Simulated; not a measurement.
**Response to strain in Ba2TiO4**

Start from Ba₂TiO₄ (space group P4/mmm, No. 123; a = 3.928 Å, c = 8.544 Å; a hypothetical layered cell from a computed database, with Ti in octahedra; the known Ba₂TiO₄ has isolated TiO₄ tetrahedra). Axes: x, y, z lie along a, b, c of the conventional cell.

Strains are applied to the cell and any free atomic positions relax; under biaxial strain the out-of-plane vector relaxes too; under stress the whole cell relaxes.

Level of theory: r2SCAN+rVV10 (PAW; 500 eV plane waves; spin-orbit coupling left out).

Notes on the quantities. energy relative to the base: free energy F.

| case | energy relative to the base | band gap | gap character | smallest direct gap |
|---|---|---|---|---|
| base | 0 meV/atom | 2.36 eV | indirect, Γ–X (50 % along) → Γ | 2.43 eV |
| biaxial strain +0.59 %, plane normal [001], relaxed out of plane | – | 2.34 eV | indirect, Γ–X (50 % along) → Γ | 2.42 eV |
| isotropic strain −4.74 % | ? | ? | ? | ? |
| uniaxial strain ε_xx = +0.79 % | +0.7 meV/atom | 2.35 eV | indirect, k = (0, 1/4, 0) in the run's primitive reciprocal basis → Γ | 2.42 eV |
| uniaxial stress, 1 GPa tension along x | +0.3 meV/atom | 2.34 eV | indirect, Γ–X (57 % along) → Γ | 2.42 eV |

Problem. Complete the table.

Solution. 
- isotropic strain −4.74 %, energy relative to the base: +76 meV/atom
- isotropic strain −4.74 %, band gap: 2.40 eV
- isotropic strain −4.74 %, gap character: indirect, M → Γ
- isotropic strain −4.74 %, smallest direct gap: 2.63 eV

Beyond what the load breaks, stability against distortions was not tested. All final runs are without spin polarisation. k-point labels follow each cell's own Brillouin zone. Band edges are read at sampled k-points only, so the difference between 50 % and 57 % along Γ–X is within the sampling step.
